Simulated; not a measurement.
Consider this model of molten Al42O63. The frame is taken from the liquid, at a set temperature of 3000 K (mean kinetic temperature of the stretch 3192 K), run with the CHGNet potential and a short-range wall. O atoms were pushed apart under 1.9 Å during the dynamics, to hinder bonds among them. The volume is set by the preparation, not predicted. It is a model cell: composition and starting density were chosen by hand, and all elements were melted together. The stretch lasted under a few ps.

```yaml
crystal:
  lattice:
    - [10.37252, 0.00000, 0.00000]
    - [0.00000, 10.37252, 0.00000]
    - [0.00000, 0.00000, 10.37252]
  atoms:
    - { symbol: Al, position: [0.85835, 0.95791, 0.83507] }
    - { symbol: Al, position: [0.01336, 0.82764, 0.64869] }
    - { symbol: Al, position: [0.37016, 0.45915, 0.49438] }
    - { symbol: Al, position: [0.75750, 0.15520, 0.06719] }
    - { symbol: Al, position: [0.95905, 0.38749, 0.51251] }
    - { symbol: Al, position: [0.20983, 0.95386, 0.19670] }
    - { symbol: Al, position: [0.06233, 0.52265, 0.87950] }
    - { symbol: Al, position: [0.60599, 0.49080, 0.92871] }
    - { symbol: Al, position: [0.74666, 0.41902, 0.09517] }
    - { symbol: Al, position: [0.84541, 0.62291, 0.36214] }
    - { symbol: Al, position: [0.11269, 0.52317, 0.60735] }
    - { symbol: Al, position: [0.77152, 0.15014, 0.59002] }
    - { symbol: Al, position: [0.94408, 0.99683, 0.34338] }
    - { symbol: Al, position: [0.40666, 0.71875, 0.50177] }
    - { symbol: Al, position: [0.57021, 0.93603, 0.39327] }
    - { symbol: Al, position: [0.52789, 0.55919, 0.25669] }
    - { symbol: Al, position: [0.56990, 0.02612, 0.91912] }
    - { symbol: Al, position: [0.38250, 0.95607, 0.66447] }
    - { symbol: Al, position: [0.71246, 0.84711, 0.56846] }
    - { symbol: Al, position: [0.43324, 0.15577, 0.48766] }
    - { symbol: Al, position: [0.64735, 0.44589, 0.52879] }
    - { symbol: Al, position: [0.33787, 0.24338, 0.92586] }
    - { symbol: Al, position: [0.96404, 0.54880, 0.10208] }
    - { symbol: Al, position: [0.83481, 0.70087, 0.93085] }
    - { symbol: Al, position: [0.67909, 0.79473, 0.20700] }
    - { symbol: Al, position: [0.82649, 0.31922, 0.76839] }
    - { symbol: Al, position: [0.26476, 0.40172, 0.20970] }
    - { symbol: Al, position: [0.21387, 0.78567, 0.80361] }
    - { symbol: Al, position: [0.61859, 0.27179, 0.33000] }
    - { symbol: Al, position: [0.12177, 0.17422, 0.34953] }
    - { symbol: Al, position: [0.15034, 0.19101, 0.68602] }
    - { symbol: Al, position: [0.28847, 0.58122, 0.07816] }
    - { symbol: Al, position: [0.04065, 0.09878, 0.95670] }
    - { symbol: Al, position: [0.15527, 0.63773, 0.32949] }
    - { symbol: Al, position: [0.36415, 0.53480, 0.81066] }
    - { symbol: Al, position: [0.19508, 0.94406, 0.45101] }
    - { symbol: Al, position: [0.41001, 0.79762, 0.07544] }
    - { symbol: Al, position: [0.48933, 0.07962, 0.16254] }
    - { symbol: Al, position: [0.93573, 0.87273, 0.11731] }
    - { symbol: Al, position: [0.54023, 0.30694, 0.73098] }
    - { symbol: Al, position: [0.49436, 0.77709, 0.80086] }
    - { symbol: Al, position: [0.06950, 0.26336, 0.09098] }
    - { symbol: O, position: [0.57500, 0.43619, 0.33950] }
    - { symbol: O, position: [0.94552, 0.74475, 0.27978] }
    - { symbol: O, position: [0.15119, 0.35222, 0.52068] }
    - { symbol: O, position: [0.38747, 0.50871, 0.19936] }
    - { symbol: O, position: [0.73748, 0.25909, 0.47229] }
    - { symbol: O, position: [0.68084, 0.65385, 0.29598] }
    - { symbol: O, position: [0.73412, 0.97771, 0.44685] }
    - { symbol: O, position: [0.00273, 0.64880, 0.97589] }
    - { symbol: O, position: [0.31742, 0.22195, 0.75750] }
    - { symbol: O, position: [0.98003, 0.17545, 0.80585] }
    - { symbol: O, position: [0.75637, 0.54728, 0.96035] }
    - { symbol: O, position: [0.48575, 0.15764, 0.97477] }
    - { symbol: O, position: [0.31787, 0.85599, 0.56534] }
    - { symbol: O, position: [0.49196, 0.57804, 0.53455] }
    - { symbol: O, position: [0.26722, 0.74723, 0.00917] }
    - { symbol: O, position: [0.19254, 0.17184, 0.94329] }
    - { symbol: O, position: [0.32813, 0.36883, 0.35476] }
    - { symbol: O, position: [0.87608, 0.81422, 0.77713] }
    - { symbol: O, position: [0.47889, 0.13652, 0.34036] }
    - { symbol: O, position: [0.51926, 0.78191, 0.39285] }
    - { symbol: O, position: [0.23849, 0.82277, 0.33139] }
    - { symbol: O, position: [0.77982, 0.81804, 0.04947] }
    - { symbol: O, position: [0.02208, 0.40122, 0.01627] }
    - { symbol: O, position: [0.96540, 0.16260, 0.43471] }
    - { symbol: O, position: [0.68055, 0.20273, 0.21120] }
    - { symbol: O, position: [0.10243, 0.31669, 0.26808] }
    - { symbol: O, position: [0.11091, 0.70316, 0.69972] }
    - { symbol: O, position: [0.08873, 0.90351, 0.11464] }
    - { symbol: O, position: [0.50293, 0.42996, 0.81321] }
    - { symbol: O, position: [0.95492, 0.14738, 0.09743] }
    - { symbol: O, position: [0.52922, 0.86754, 0.96437] }
    - { symbol: O, position: [0.99656, 0.48455, 0.73917] }
    - { symbol: O, position: [0.72157, 0.44052, 0.68268] }
    - { symbol: O, position: [0.27073, 0.12335, 0.49841] }
    - { symbol: O, position: [0.18251, 0.96314, 0.77060] }
    - { symbol: O, position: [0.57460, 0.97278, 0.22279] }
    - { symbol: O, position: [0.34095, 0.72707, 0.73401] }
    - { symbol: O, position: [0.90715, 0.28534, 0.62740] }
    - { symbol: O, position: [0.94083, 0.96364, 0.97176] }
    - { symbol: O, position: [0.67014, 0.21158, 0.71088] }
    - { symbol: O, position: [0.58421, 0.40145, 0.06873] }
    - { symbol: O, position: [0.48628, 0.62078, 0.92758] }
    - { symbol: O, position: [0.27898, 0.31734, 0.07482] }
    - { symbol: O, position: [0.80323, 0.28844, 0.97276] }
    - { symbol: O, position: [0.25728, 0.61317, 0.46855] }
    - { symbol: O, position: [0.50018, 0.33003, 0.54137] }
    - { symbol: O, position: [0.81933, 0.48385, 0.45152] }
    - { symbol: O, position: [0.60816, 0.84299, 0.70370] }
    - { symbol: O, position: [0.83063, 0.98868, 0.19988] }
    - { symbol: O, position: [0.05261, 0.59305, 0.45097] }
    - { symbol: O, position: [0.03253, 0.90801, 0.49304] }
    - { symbol: O, position: [0.50295, 0.69755, 0.15788] }
    - { symbol: O, position: [0.87532, 0.01191, 0.66927] }
    - { symbol: O, position: [0.26152, 0.47984, 0.67297] }
    - { symbol: O, position: [0.72556, 0.06916, 0.91291] }
    - { symbol: O, position: [0.45650, 0.00442, 0.51590] }
    - { symbol: O, position: [0.12047, 0.01875, 0.32204] }
    - { symbol: O, position: [0.80842, 0.70484, 0.52080] }
    - { symbol: O, position: [0.22691, 0.48066, 0.90672] }
    - { symbol: O, position: [0.34790, 0.98333, 0.12551] }
    - { symbol: O, position: [0.14382, 0.55239, 0.18237] }
    - { symbol: O, position: [0.45755, 0.96655, 0.80288] }
    - { symbol: O, position: [0.85256, 0.46188, 0.20388] }
```

Level of theory: PBE, scalar-relativistic without spin-orbit coupling (plane waves to 420 eV, PAW). Sampling: the zone centre alone; Fermi-Dirac width 0.1 eV; no spin polarisation.

What static pressure (without the ions' kinetic part) does the frame have on this sampling and cutoff?

8.58 GPa

Which atoms bear the largest forces, and how large is the r.m.s. force component?

O78 (9.76 eV/Å along [0.54, -0.83, 0.16]), Al30 (8.61 eV/Å along [-0.16, 0.75, 0.64]), O67 (6.97 eV/Å along [0.28, -0.27, -0.92]), Al38 (6.87 eV/Å along [-0.63, 0.77, -0.15]), O60 (6.72 eV/Å along [0.04, -0.99, 0.12]), O79 (6.65 eV/Å along [0.85, -0.47, 0.24]), Al1 (6.54 eV/Å along [-0.36, 0.91, -0.23]), Al40 (6.41 eV/Å along [0.07, -0.51, -0.86]). The r.m.s. component is 2.34 eV/Å.
